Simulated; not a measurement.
Adsorption energy and surface dipole of N on the 1x1 (0001) surface of hexagonal WC (cut with top plane W), one in a 1x1 cell, started at the site 'bridge W-W (span 2.9 Å)', worked from the runs' numbers; total energies count from the potentials' own zero.

Host crystal: hexagonal WC, a metal or without a clear band gap (PBE).

Level of theory: PBE (plane waves to 420 eV, PAW).

Model: 8-atom slab, 8.4 Å thick at the start under the adsorbate (thin: gaps and levels are the slab's own), 12x12x1 mesh, Fermi-Dirac 0.1 eV, dipole correction, 3 atoms held, the rest relaxed; start symmetry kept, larger cells not searched; no spin, no spin-orbit, no U, no dispersion correction. At the end it is bonded to 3 W. In PBE it is, or lies within 0.03 eV of, the lowest of the starts that converged.

| quantity | value |
|---|---|
| slab with the adsorbate | -42675.038 eV |
| clean slab, same cell and mesh | -42289.908 eV |
| reference, ½ N2(g) | -384.013 eV |
| area of the cell | 7.39 Å² |
| change of the step from the bottom to the top vacuum level | 1.796 eV |

Question: What is the adsorption energy against this reference?

Answer: E(slab + adsorbate) − E(slab) − E(reference) = -1.12 eV, so in this state the adsorbate is more stable than in the reference, at a coverage of 13.52 a nm².

Question: What dipole does adsorption add to the slab along the outward normal (Helmholtz relation, ε₀ = 0.005526 e/(V·Å))?

Answer: p = −ε₀·A·ΔV = -0.073 e·Å = -0.35 D; its negative end points to the vacuum, which raises the vacuum level.
